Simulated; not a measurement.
Relaxation of the atoms of a (101) slab of LaB6 (cut from a parent of space group no. 221; 14 atoms in the cell) at several settings

```yaml
crystal:
  lattice:
    - [4.20369, 0.00000, 0.00000]
    - [0.00000, 5.94491, 0.00000]
    - [0.00000, 0.00000, 16.99140]
  atoms:
    - { symbol: La, position: [0.00000, 0.57503, 0.47407] }
    - { symbol: La, position: [0.00000, 0.07503, 0.64688] }
    - { symbol: B, position: [0.50000, 0.42497, 0.35312] }
    - { symbol: B, position: [0.50000, 0.22509, 0.42220] }
    - { symbol: B, position: [0.80012, 0.07503, 0.47407] }
    - { symbol: B, position: [0.19988, 0.07503, 0.47407] }
    - { symbol: B, position: [0.50000, 0.72509, 0.35312] }
    - { symbol: B, position: [0.50000, 0.92497, 0.42220] }
    - { symbol: B, position: [0.50000, 0.92497, 0.52593] }
    - { symbol: B, position: [0.50000, 0.72509, 0.59501] }
    - { symbol: B, position: [0.80012, 0.57503, 0.64688] }
    - { symbol: B, position: [0.19988, 0.57503, 0.64688] }
    - { symbol: B, position: [0.50000, 0.22509, 0.52593] }
    - { symbol: B, position: [0.50000, 0.42497, 0.59501] }
```

Base: PBE, PAW files. Its settings: kpoints.mp_grid.grid = 5 4 1; hamiltonian.xc = pbe; hamiltonian.pseudopotentials = {kind: paw} (the program's default PAW files); scf.occupations.method = cold; scf.occupations.width = 0.0073 Ry; efield.axis = 3; efield.dipole_correction = true.

Each line gives the change from the base single point and the result:

- relax: default → atoms: largest force (vector length) 0.008 eV/Å; relaxation steps 14; free energy against the base single point -117.3 meV/atom.
- atoms moved at random; relax: default → atoms; relax.f_tol: default → 0.005 eV/Å: largest force (vector length) 0.004 eV/Å; relaxation steps 15; free energy against the base single point -117.3 meV/atom.
- atoms moved at random; scf.convergence.dr2_threshold: default (1e-07 eV) → 0.001 eV; relax: default → atoms; relax.f_tol: default → 0.03 eV/Å: largest force (vector length) 0.031 eV/Å; relaxation steps 14; free energy against the base single point -117.2 meV/atom.

The starting cell comes from a database of computed structures (which also holds hypothetical and non-ambient phases and stackings), without a prior relaxation at this level. The slab is cut from that crystal, and its faces are unrelaxed. Its lattice was rescaled in the plane by a random factor within 2.5 % of one. Spin polarisation is off, though cut faces can carry moments; the slab shows no gap. In the base run, forces exceed 1 eV/Å.

Keys are those of the program.
